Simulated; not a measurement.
The reference is MoSe$_{2}$ in the 2H-MoS2 type structure (space group P6_3/mmc, No. 194; a = 3.305 Å, c = 13.091 Å; layered, stacked along the Cartesian z axis).

Computed with r2SCAN+rVV10/PAW, spin-orbit coupling left out, earlier PAW set.

Before the change:

The density comes out as 6.81 g/cm³.

Perturbation: the layers are restacked (one layer a cell, next layer not shifted, start P-6m2; a/√3 is a third of the long diagonal of a hexagonal layer's cell, and shifts in brackets are in units of the in-plane vectors) and relaxed.

Starting cell:

```xyz
3
Lattice="-1.6525 -2.8621 0.0000 -1.6525 2.8621 0.0000 0.0000 0.0000 -6.5457" Properties=species:S:1:pos:R:3 pbc="T T T"
Se    -1.6525    -0.9540     0.0000
Mo    -1.6525     0.9540    -4.8887
Se    -1.6525    -0.9540    -3.2318
```

How does this affect the density?

The density falls by 0.574 g/cm³, from 6.81 g/cm³ to 6.23 g/cm³.

How does this affect the gap character?

The gap stays indirect: Γ → k = (0.182, 0.182, 0) before and A → k = (0.182, 0.182, 0) after, each in its own cell's primitive reciprocal basis. The new label of the valence edge comes from the cell: A of the one-layer cell folds onto Γ of the two-layer cell.

Stability against distortions was not tested. k-point labels follow each cell's own Brillouin zone.
